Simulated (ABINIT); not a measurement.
Worked example: self-consistent single point of RhCl₃ (C2/m, 8 atoms in the cell) in ABINIT.

Computed with PBEsol, PAW (JTH v2.0 PBE PAW, files made for PBE) (plane waves; ABINIT 10.0.3).

```
RhCl3
1.0
    3.00027    -5.19655     0.00000
    3.00027     5.19655     0.00000
   -1.95987     0.00000     5.88313
Rh Cl
2 6
Direct
  0.16664   0.83336   0.00000
  0.83336   0.16664   0.00000
  0.92422   0.57280   0.22317
  0.07578   0.42720   0.77683
  0.42720   0.07578   0.77683
  0.57280   0.92422   0.22317
  0.77831   0.77831   0.77618
  0.22169   0.22169   0.22382
```

Reference input (self-consistent single point, DFT, LDA (PW92), plane waves, PAW (JTH v2.0 LDA PAW)): pseudos = [Rh.LDA_PW-JTH.xml, Cl.LDA_PW-JTH.xml]; ecut = 26 Ha; pawecutdg = 52 Ha; occopt = 1; ngkpt = 4 4 3; nshiftk = 1; shiftk = 0 0 0; potentials = JTH v2.0 LDA PAW; nband = 42; kptopt = 1; nstep = 50; tolvrs = 1e-10. This run's input differs from it in these lines:

```diff
@@ -1,4 +1,4 @@
-# RhCl3, JTH v2.0 LDA PAW
+# RhCl3, JTH v2.0 PBE PAW
 pp_dirpath "./"
-pseudos "Rh.LDA_PW-JTH.xml, Cl.LDA_PW-JTH.xml"
+pseudos "Rh.GGA_PBE-JTH.xml, Cl.GGA_PBE-JTH.xml"
 acell 3*1.0
@@ -24,2 +24,3 @@
 pawecutdg 52
+ixc -116133
 occopt 1
```

Its files differ too (potentials: JTH v2.0 LDA PAW → JTH v2.0 PBE PAW).

Output, abridged:

```
--- !BeginCycle
solver: {iscf: 17, nstep: 50, nline: 4, wfoptalg: 10, }
tolerances: {tolvrs: 1.00E-10, }
...

     iter   Etot(hartree)      deltaE(h)  residm     nres2
 ETOT  1  -296.14996188961    -2.961E+02 2.347E+01 1.258E+02
 ETOT  2  -313.88555326906    -1.774E+01 4.221E-01 1.506E+02
 ETOT  3  -313.67684513629     2.087E-01 3.086E-01 4.027E+01
 ETOT  4  -313.63831432118     3.853E-02 1.685E-02 2.742E+01
 ETOT  5  -313.57236903634     6.595E-02 1.608E-03 3.473E+00
   [... 9 lines left out ...]
 ETOT 15  -313.56483319577    -3.677E-10 2.507E-11 7.919E-09
 ETOT 16  -313.56483319573     3.399E-11 3.355E-12 2.145E-09
 ETOT 17  -313.56483319577    -3.337E-11 8.852E-13 3.134E-10
 ETOT 18  -313.56483319577    -4.547E-12 1.204E-13 2.507E-11
 At SCF step   18       nres2   =  2.51E-11 < tolvrs=  1.00E-10 =>converged.

 Cartesian components of stress tensor (hartree/bohr^3)
  sigma(1 1)=  6.92508232E-05  sigma(3 2)=  0.00000000E+00
  sigma(2 2)=  7.01872873E-05  sigma(3 1)= -8.28870227E-07
  sigma(3 3)=  6.89050594E-05  sigma(2 1)=  0.00000000E+00

 ----iterations are completed or convergence reached----

 reduced coordinates (array xred) for    8 atoms
       0.166640000724      0.833360003640      0.000000000000
       0.833360003640      0.166640000724      0.000000000000
       0.924220004037      0.572800002500      0.223169998787
       0.075780000327      0.427200001864      0.776830001213
       0.427200001864      0.075780000327      0.776830001213
       0.572800002500      0.924220004037      0.223169998787
   [... lines left out ...]
 Fermi (or HOMO) energy (hartree) =   0.12883   Average Vxc (hartree)=  -0.34147
 Fermi (or HOMO) energy (eV) =   3.50578   Average Vxc (eV)=  -9.29181
   [... lines left out ...]
local_psp           : -3.57459094925101E+02
total_energy        : -3.13564833674698E+02
total_energy_eV     : -8.53253305411927E+03
...

-Cartesian components of stress tensor (GPa)         [Pressure= -2.0432E+00 GPa]
- sigma(1 1)=  2.03742922E+00  sigma(3 2)=  0.00000000E+00
- sigma(2 2)=  2.06498094E+00  sigma(3 1)= -2.43861999E-02
- sigma(3 3)=  2.02725650E+00  sigma(2 1)=  0.00000000E+00

 Calculation completed.
```

The run converged in 18 iterations. 

The starting cell comes from a database of computed structures (which also holds hypothetical and non-ambient phases and stackings), without a prior relaxation at this level. The potentials were made for another functional than the one used.

These are the values that this program gave, and no reference: the one-centre exchange-correlation terms come from a truncated expansion.

Cost on one core of a shared machine: roughly 7 min.
